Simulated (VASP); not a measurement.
# SrTiO3: energy against volume

SrTiO3 (cubic perovskite, Pm-3m, 11.831 Å³/atom and stress up to 0.24 GPa in the relaxed cell, cube axes along x, y and z) under an equal strain ε along all three axes. PBEsol in VASP (plane waves, PAW), 600 eV, 8×8×8 Γ-centred mesh, Gaussian smearing 0.05 eV; ions are relaxed, or left where forces stay under 0.02 eV/Å, within the symmetry of each cell.

Here V stands for volume and E for E less E0.

| volume (Å³/atom) | E less E0 (meV/atom) | pressure (GPa) |
|---|---|---|
| 10.798 | ? | ? |
| 11.135 | 26.81 | 12.53 |
| 11.307 | 14.93 | 9.00 |
| 11.480 | 6.60 | 5.70 |
| 11.654 | 1.67 | 2.62 |
| 11.831 | 0.00 | -0.24 |
| 12.009 | 1.38 | -2.91 |
| 12.190 | 5.69 | -5.39 |
| 12.371 | 12.74 | -7.71 |
| 12.555 | 22.47 | -9.85 |

Using the third-order Birch-Murnaghan form, a cubic in V^(-2/3), estimate the missing E at V = 10.798 from the other rows, showing the fit.

With u = V^(-2/3) - 0.193, the rows have u = 0.007543, 0.005504, 0.003504, 0.001543, -0.000402, -0.002310, -0.004202, -0.006048, -0.007879. Least squares gives E = 0.092 + 401.92·u + 414095·u² + 322787·u³. Residuals (row less fit): -0.013, 0.027, 0.002, -0.029, 0.003, 0.011, -0.001, 0.003, -0.004; standard error 0.020 (degrees of freedom: 5). Its minimum lies at u = -0.000486, so V0 = (0.192514)^(-3/2) = 11.84. There d²E/du² = 827200 and d³E/du³ = 1937000, so B0 = (4/9) × 11.84^(-7/3) × 827200 × 0.160218 = 184 GPa (the last factor turns the table's units into GPa). At the withheld row, u = 0.011694, so E = 0.092 + 401.92 × 0.011694 + 414095 × 0.011694² + 322787 × 0.011694³ = 61.936 meV/atom. The calculation gives 62.04 meV/atom, 0.104 meV/atom above the prediction (0.2 % of the range of E in the table). The row lies outside the fitted rows, so this is an extrapolation. From the scatter of the fitted rows alone, a prediction at this place has a standard error of 0.094 meV/atom, so the miss is 1.1 times that.

The primitive cell can neither tilt nor turn polar against its symmetry, as such crystals can under strain. Other structures, which can take over under pressure, weren't tried. The same form fitted to the pressure column gives B0' = 4.4. SrTiO3 is here the ideal cubic form; the compound is cubic at room temperature and distorts at low temperature. Rows are the converged runs of the series near zero and its far end; series whose fitted rows scatter by over a few per cent of the range, as at a crossing or softening among them, aren't shown in this form.
